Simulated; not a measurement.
AlP: response to strain

The parent structure is AlP in the zinc blende structure (space group F-43m, No. 216; a = 5.5078 Å). Axes: x, y, z lie along the cube axes.

Strains are applied to the cell and any free atomic positions relax; under biaxial strain the out-of-plane vector relaxes too; under stress the whole cell relaxes.

Level of theory: PBE, PAW, cutoff 420 eV, scalar-relativistic without spin-orbit coupling.

| change | band gap | shortest interatomic distance | smallest direct gap |
|---|---|---|---|
| base | 1.63 eV | 2.385 Å | 3.09 eV |
| biaxial strain −2.27 %, plane normal [001], relaxed out of plane | 1.43 eV | 2.367 Å | 3.20 eV |
| biaxial strain −2.45 %, plane normal [111], relaxed out of plane | 1.40 eV | 2.350 Å | 3.12 eV |
| biaxial strain −0.96 %, plane normal [111], relaxed out of plane | 1.56 eV | 2.371 Å | 3.15 eV |
| isotropic strain +1.41 % | 1.71 eV | 2.419 Å | 2.73 eV |
| uniaxial strain ε_xx = −5.34 % | 1.18 eV | 2.343 Å | 3.37 eV |
| uniaxial strain ε_yy = −2.10 % | 1.46 eV | 2.368 Å | 3.20 eV |
| uniaxial stress, 2 GPa tension along z | 1.55 eV | 2.392 Å | 2.96 eV |
| tensor shear ε_xz = +1.71 % | 1.43 eV | 2.374 Å | 2.88 eV |

Beyond what the load breaks, stability against distortions was not tested.
